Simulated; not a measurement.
# AlAs: response to strain

Take AlAs in the wurtzite structure (space group P6_3mc, No. 186; a model cell, its experimental status unchecked) as the base.

```
AlAs
1.0
    4.04144     0.00000     0.00000
   -2.02072     3.49999     0.00000
    0.00000     0.00000     6.64378
Al As
2 2
Direct
  0.66667   0.33333   0.99985
  0.33333   0.66667   0.49985
  0.66667   0.33333   0.62535
  0.33333   0.66667   0.12535
```

Cartesian axes are those of the cell as printed.

Strains are applied to the cell and any free atomic positions relax; under biaxial strain the out-of-plane vector relaxes too.

Method: PBE, PAW, 420 eV (no spin-orbit coupling).

Notes on the quantities. in-plane stress: mean in-plane stress (compression positive).

```json
[
 {"variant": "base", "gap character": "direct at Γ", "in-plane stress": "–", "ratio −ε⊥/ε∥": "–"},
 {"variant": "biaxial strain −1.05 %, plane normal [001], relaxed out of plane", "gap character": "indirect, Γ → L–M (20 % along)", "in-plane stress": "+1.7 GPa", "ratio −ε⊥/ε∥": "0.45"},
 {"variant": "biaxial strain +4.29 %, plane normal [001], relaxed out of plane", "gap character": "direct at Γ", "in-plane stress": "-5.7 GPa", "ratio −ε⊥/ε∥": "0.40"},
 {"variant": "biaxial strain +4.36 %, plane normal [001], relaxed out of plane", "gap character": "direct at Γ", "in-plane stress": "-5.7 GPa", "ratio −ε⊥/ε∥": "0.40"}
]
```

Stability against distortions was not tested. This is not the structure that AlAs has at room temperature and ambient pressure.
